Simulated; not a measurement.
Start of a relaxation of InSe on HfO2(111)-slab (HfO2 in its cubic fluorite phase, not the monoclinic ground state; the planes next to the gap being O below and Se above; layers strained to one cell):

```
CELL_PARAMETERS angstrom
      6.89994     0.00000     0.00000
     -3.44997     5.97553     0.00000
      0.00000     0.00000    33.68300
ATOMIC_POSITIONS crystal
  O  0.00000 0.00000 0.26720
  O  0.00000 0.50000 0.26720
  O  0.50000 0.00000 0.26720
  O  0.50000 0.50000 0.26720
  Hf 0.16667 0.33333 0.28888
  Hf 0.16667 0.83333 0.28888
  Hf 0.66667 0.33333 0.28888
  Hf 0.66667 0.83333 0.28888
  O  0.33333 0.16667 0.31056
  O  0.33333 0.66667 0.31056
  O  0.83333 0.16667 0.31056
  O  0.83333 0.66667 0.31056
  O  0.16667 0.33333 0.35393
  O  0.16667 0.83333 0.35393
  O  0.66667 0.33333 0.35393
  O  0.66667 0.83333 0.35393
  Hf 0.33333 0.16667 0.37561
  Hf 0.33333 0.66667 0.37561
  Hf 0.83333 0.16667 0.37561
  Hf 0.83333 0.66667 0.37561
  O  0.00000 0.00000 0.39729
  O  0.00000 0.50000 0.39729
  O  0.50000 0.00000 0.39729
  O  0.50000 0.50000 0.39729
  O  0.33333 0.16667 0.44066
  O  0.33333 0.66667 0.44066
  O  0.83333 0.16667 0.44066
  O  0.83333 0.66667 0.44066
  Hf 0.00000 0.00000 0.46234
  Hf 0.00000 0.50000 0.46234
  Hf 0.50000 0.00000 0.46234
  Hf 0.50000 0.50000 0.46234
  O  0.16667 0.33333 0.48402
  O  0.16667 0.83333 0.48402
  O  0.66667 0.33333 0.48402
  O  0.66667 0.83333 0.48402
  Se 0.66667 0.00000 0.57309
  Se 0.00000 0.66667 0.57309
  Se 0.33333 0.33333 0.57309
  In 0.66667 0.33333 0.61109
  In 0.00000 0.00000 0.61109
  In 0.33333 0.66667 0.61109
  In 0.66667 0.33333 0.69481
  In 0.00000 0.00000 0.69481
  In 0.33333 0.66667 0.69481
  Se 0.66667 0.00000 0.73281
  Se 0.00000 0.66667 0.73281
  Se 0.33333 0.33333 0.73281
```

The numbers are results of PBE+D3(BJ) (plane waves to 420 eV, PAW), not measurements. Scalar-relativistic, without spin–orbit coupling. Its k-point mesh 5×5×1, Fermi–Dirac width 0.01 eV. A dipole correction is on.

Held fixed: the whole cell; free forces relaxed under 0.02 eV/Å.

Problem. What does it relax into, and how much energy is released?

Solution. The energy falls by 1.718 eV, and the end has space group P3, which the start had and the run cannot lower; the largest move of an atom within the cell is 0.351 Å (O2).

```
CELL_PARAMETERS angstrom
      6.89994     0.00000     0.00000
     -3.44997     5.97553     0.00000
      0.00000     0.00000    33.68300
ATOMIC_POSITIONS crystal
  O  0.00000 0.00000 0.25683
  O  0.00013 0.50007 0.25678
  O  0.49994 0.99987 0.25678
  O  0.49993 0.50006 0.25678
  Hf 0.16667 0.33333 0.28276
  Hf 0.16666 0.83333 0.28276
  Hf 0.66667 0.33333 0.28267
  Hf 0.66667 0.83334 0.28276
  O  0.33359 0.16679 0.30648
  O  0.33333 0.66667 0.30655
  O  0.83321 0.16680 0.30648
  O  0.83320 0.66641 0.30648
  O  0.16648 0.33296 0.34934
  O  0.16648 0.83352 0.34934
  O  0.66667 0.33333 0.34939
  O  0.66704 0.83352 0.34934
  Hf 0.33359 0.16685 0.37327
  Hf 0.33333 0.66667 0.37332
  Hf 0.83315 0.16674 0.37327
  Hf 0.83326 0.66641 0.37327
  O  0.00000 0.00000 0.39730
  O  0.00038 0.50005 0.39718
  O  0.49967 0.99962 0.39718
  O  0.49995 0.50033 0.39718
  O  0.33421 0.16736 0.43995
  O  0.33333 0.66667 0.44013
  O  0.83264 0.16685 0.43995
  O  0.83315 0.66579 0.43995
  Hf 0.00000 0.00000 0.46336
  Hf 0.99982 0.49990 0.46387
  Hf 0.50007 0.00018 0.46387
  Hf 0.50010 0.49993 0.46387
  O  0.16479 0.33265 0.48935
  O  0.16786 0.83521 0.48935
  O  0.66667 0.33333 0.48981
  O  0.66735 0.83214 0.48935
  Se 0.66581 0.00299 0.57963
  Se 0.99701 0.66282 0.57963
  Se 0.33718 0.33419 0.57963
  In 0.66667 0.33333 0.61957
  In 0.00000 0.00000 0.61800
  In 0.33333 0.66667 0.61830
  In 0.66667 0.33333 0.70217
  In 0.00000 0.00000 0.70107
  In 0.33333 0.66667 0.70123
  Se 0.66700 0.99852 0.74063
  Se 0.00148 0.66848 0.74063
  Se 0.33152 0.33300 0.74063
```
